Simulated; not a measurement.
Amorphous alumina (Al₄₈O₇₂), 120 atoms at 3.11 g/cm³, one PBE-relaxed geometry, zone centre. Methods: PBE, scalar-relativistic without spin-orbit coupling; r2SCAN, scalar-relativistic without spin-orbit coupling; HSE06, scalar-relativistic without spin-orbit coupling. Plane waves to 420 eV (r2SCAN 500 eV); exact exchange is cut at the cell's faces. At PBE the levels at the filled edge of the gap are localised (band-tail or defect states), and the nearest spread-out levels lie 4.0 eV apart at the zone centre. All rungs ran without spin polarisation.

The cell was made by melting and quenching with the CHGNet potential and then relaxed with DFT. O atoms were pushed apart under 1.9 Å during the dynamics, to hinder bonds among them. The hot cell started wider than the set density and was brought back towards it in steps. It is the lowest in DFT energy of 4 quenches. It is a model cell: composition and starting density were chosen by hand, and all elements were melted together. No dispersion term was used. A short ab initio anneal came between quench and relaxation. Its density started from a set value of 3.15 and ended at 3.11 g/cm³. The quench (nominally 140 K/ps over its main leg) was far faster than any real one, so the model tends to hold more defects than a real film. One small periodic cell is one sample of the glass; other quenches scatter about these values. Volume and shape were free in the relaxation.

The relaxation ran on the zone centre alone. At PBE the level gap is 3.68 eV on a 2×2×2 Γ-centred mesh, and the spacing at the zone centre alone 3.68 eV.

Question: What zone-centre spacing does r2SCAN give, roughly?

Answer: 4.32 eV (+0.64 eV against PBE).

Question: What zone-centre spacing does HSE06 give, roughly?

Answer: 5.39 eV (+1.71 eV against PBE).

The highest filled and the lowest empty state spread over these numbers of atoms (participation numbers): PBE: 11.5 and 104.1; r2SCAN: 11.9 and 103.2; HSE06: 12.7 and 103.4.
